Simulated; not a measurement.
## Thickness series in WS2

The reference is WS2 in the 2H-MoS2 type structure (space group P6_3/mmc, No. 194; layered, stacked along the Cartesian z axis).

WS2 is taken in the hexagonal space group P6₃/mmc (No. 194), Pearson symbol hP6. Conventional cell: a = 3.115 Å, b = 3.115 Å, c = 11.773 Å, α = 90.00°, β = 90.00°, γ = 120.00°. W on 2c is coordinated by 6 S at 2.389 Å (trigonal prismatic). S on 4f sees 3 W at 2.389 Å (trigonal pyramidal). (Neighbours: up to the widest gap in distance over summed covalent radii, below 1.35, at either atom; cation-cation and far metal-metal contacts left out.)

Free-standing slabs (3 atom(s) a layer) normal to the stacking axis with 15 Å of vacuum; in-plane cell relaxed.

Computed with PBEsol-D3(BJ), no spin-orbit coupling.

Notes on the quantities. excess energy per area of both faces: slab less bulk energy over the cell's area: twice a surface energy; hole mass: in plane.

```csv
case,excess energy per area of both faces,shortest interatomic distance,band gap,in-plane lattice parameter a,hole mass
base,–,2.389 Å,0.65 eV,3.115 Å,–
1 layer,0.89 J/m²,2.393 Å,1.99 eV,3.124 Å,0.41 mₑ (at K)
2 layers,0.93 J/m²,2.390 Å,1.19 eV,3.119 Å,0.75 mₑ (at Γ)
3 layers,0.94 J/m²,2.389 Å,0.93 eV,3.118 Å,0.57 mₑ (at Γ)
4 layers,0.94 J/m²,2.389 Å,…,…,…
```

Some entries are withheld; estimate them.


- 4 layers, band gap: 0.83 eV
- 4 layers, in-plane lattice parameter a: 3.117 Å
- 4 layers, hole mass: 0.52 mₑ (at Γ)

Slab and bulk share the same 12 × 12 in-plane k-mesh; only the bulk is also sampled along the stacking axis. Spin-orbit coupling, missing from the scalar runs, can matter with W. Effective masses come from finite differences of ±0.01 Å⁻¹. Stability against distortions was not tested.
